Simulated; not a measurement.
## What x(Zr) = 0.333, 9 atoms, P-3m1 does to HfO2

Start from HfO₂ in the fluorite structure (space group Fm-3m, No. 225; a = 5.044 Å).

The other end (x = 1) is ZrO$_{2}$ in the fluorite structure (space group Fm-3m, No. 225): 10.82 Å³/atom, gap 3.33 eV; this end may not be an ambient phase.

Modification: Zr replaces 33.3 % of the Hf, ordered in a cell of 9 atoms (starting symmetry P-3m1) and fully relaxed.

Method: DFT with PBEsol, PAW potentials and a 420 eV plane-wave cutoff, no spin-orbit coupling. Γ-centred 11×11×4 mesh, Fermi–Dirac width 0.05 eV, for the changed cell.

- Volume per atom: 10.74 Å³ (base 10.69 Å³)
- Density: 9.35 g/cm³ (base 10.90 g/cm³)
- Shortest interatomic distance: 2.180 Å (base 2.184 Å)
- Band gap: 3.50 eV (base 3.69 eV)
- Gap character (in this cell's own zone, which can be folded): indirect, M → Γ
- Mixing energy: 0 meV/atom
- Deviation of the volume from the linear (Vegard-type) interpolation: 0.0 %
- Bowing parameter b of this ordering, from Eg = [1−x] Eg[0] + x Eg[1] − b x [1−x]: 0.3 eV
- Mean first-shell distances: Hf–O 2.184 Å (end compound 2.184 Å), Zr–O 2.192 Å (end compound 2.193 Å)

These are small ordered cells, not random alloys; other orderings at the same x differ. Spin-orbit coupling, missing from the scalar runs, can matter with Hf. No phonon test of stability was made. This is not the structure that HfO2 has at room temperature and ambient pressure. This is not the structure that ZrO2 has at room temperature and ambient pressure. Labels are those of the standard path for the cell's own space group.
